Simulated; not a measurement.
## A computed series for InAs: thickness series

The reference is InAs in the zinc blende structure (space group F-43m, No. 216; a = 6.187 Å). Axes: x, y, z lie along the cube axes.

Free-standing slabs (2 atom(s) a layer) normal to [110] with 15 Å of vacuum; in-plane cell held at bulk.

The values are results of PBE, no SOC, earlier PAW set, not measurements.

Candidates:
(a) 3 layers
(b) 5 layers
(c) 7 layers
(d) 6 layers

Before the change:

* **Band gap**: zero

Problem. Order them by band gap, highest first.

Solution. (b) 5 layers (0.58 eV), (a) 3 layers (0.55 eV), (d) 6 layers (0.50 eV), (c) 7 layers (0.39 eV)

Stability against distortions was not tested. All final runs are without spin polarisation. The zero or small gap of InAs can change with the level of theory.
